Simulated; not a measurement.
## Defect calculation: V_O in beta Ga2O3

Computed with PBE, PAW (plane waves to 420 eV). Cell: 160 sites, 1×4×2 repeats of a cell of 20 atoms; final energies on a Γ-point mesh. Site at the start: the O(3) site. Finite-size correction: monopole term and site-potential alignment. Dielectric constants: PBE linear response of the host. Host gap at this level: 2.01 eV. Zone-centre sampling of a cell this small can put levels off by half an eV or more. The semilocal functional narrows the gap, so deep levels can fall outside it. Spin–orbit coupling is left out. Each state is the lowest found from its start.

Formation energies E_f are given with the Fermi level at the valence-band maximum. Chemical conditions: Ga-rich (Δμ(O) = -3.04 eV; only phases computed here count, gases as isolated molecules at 0 K); O-rich (Δμ(O) = 0.00 eV; only phases computed here count, gases as isolated molecules at 0 K). Reference phases: O: O2 molecule in a box.

Charges with a result: +2, +1, 0, −1. Others weren't obtained, and one of them could lie lower, also by skipping a charge.

| charge | moment (μB) | point group | largest move off a lattice site (Å) | image correction with alignment (eV) | E_f, Ga-rich (eV) | E_f, O-rich (eV) |
|---|---|---|---|---|---|---|
| +2 | not spin-polarised | Cs | 1.02 | 0.39 | -2.38 | 0.66 |
| +1* | quenched | – | 1.01 | – | – | – |
| 0* | not spin-polarised | Cs | 0.99 | – | – | – |
| −1* | 1.0 | Cs | 0.89 | – | – | – |

* In the geometry reached, the carrier isn't localised at the defect: at charge +1 electrons occupy the conduction band; at charge 0 electrons occupy the conduction band; at charge −1 electrons occupy the conduction band. These three charges started near the relaxed +2 structure, with a Ga atom about 1 Å off its site, and stayed close to it. A deep state with electrons held at the vacancy, and the Ga atoms nearer their lattice sites, may lie lower and wasn't tried. So these rows give no level and don't show that the vacancy is a shallow donor.

Point groups are those of the whole cell at tolerances of 0.03 and 0.1 Å ("near" where only the looser one holds); none is given for unsettled states.

Starting moments that weren't kept: charge +1 began with 1 μB and ended with 0.0.

Flagged in the runs: a host whose relaxation on this sampling wasn't shown to rest, zone-centre sampling.

All states together cost around 100 core-minutes (rough).
